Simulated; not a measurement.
## BaZrO3, response to strain

Start from BaZrO₃ in the cubic perovskite structure (space group Pm-3m, No. 221; a = 4.181 Å).

Strains are applied to the cell and any free atomic positions relax.

The values are results of PBEsol, scalar-relativistic without spin-orbit coupling, not measurements.

Notes on the quantities. energy relative to the base: free energy F.

```csv
variant,energy relative to the base,shortest interatomic distance
base,0 meV/atom,2.090 Å
isotropic strain −3.00 %,+67 meV/atom,2.028 Å
isotropic strain −2.40 %,+42 meV/atom,2.040 Å
isotropic strain −1.80 %,+23 meV/atom,2.053 Å
isotropic strain −1.20 %,+10 meV/atom,2.065 Å
isotropic strain −0.60 %,[?],2.078 Å
```

**Question.** Some entries are withheld; estimate them.

**Answer.** 
- isotropic strain −0.60 %, energy relative to the base: +2.4 meV/atom

No phonon test of stability was made.
